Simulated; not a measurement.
**By hand: reaction energy**

Subject: the reaction energy. Reaction: Ag (fcc) + 1/4 O2 (gas) + 1/2 H2O (gas) → AgHO (P4/nmm). A negative value means that the right-hand side lies lower.

AgHO (P4/nmm), 6 atoms in the cell; this is a structure built by hand that this text hasn't matched to a measured one; metallic (partly filled levels) with PBE. Conventional cell: a = b = 4.7155 Å, c = 2.9180 Å, α = β = γ = 90.00°.

Setting: static, neutral cells (PAW) whose structures rest at the PBE+D3(BJ) level. The program runs with its default PAW set. Other levels take these structures. The lattices are those relaxed with PBE+D3(BJ), so at other levels the solids can be strained, which adds to the spread. A dispersion term (D3(BJ), or D4 for r2SCAN) was computed beside these levels and is taken off wherever the name lacks it.

Total energies of the cells in eV, at zero smearing width. They compare only within one column; the weights balance every element.

```tsv
cell	atoms	weight	PBE	LDA
AgHO (P4/nmm)	6	+2	-16345.37226	-16055.42267
Ag (fcc)	1	−4	-7590.53832	-7458.13529
O2 (gas)	2	−1	-1129.93688	-1104.69203
H2O (gas)	3	−2	-599.22149	-586.15620
```

PBE: 2 × (-16345.37226) − 4 × (-7590.53832) − (-1129.93688) − 2 × (-599.22149) = -0.211 eV; dividing by 4 gives -0.05 eV.

LDA: 2 × (-16055.42267) − 4 × (-7458.13529) − (-1104.69203) − 2 × (-586.15620) = -1.300 eV; dividing by 4 gives -0.32 eV.

What follows from the PBE value: Per mole of the reaction as written, -0.053 eV × 96.485 = -5.1 kJ.
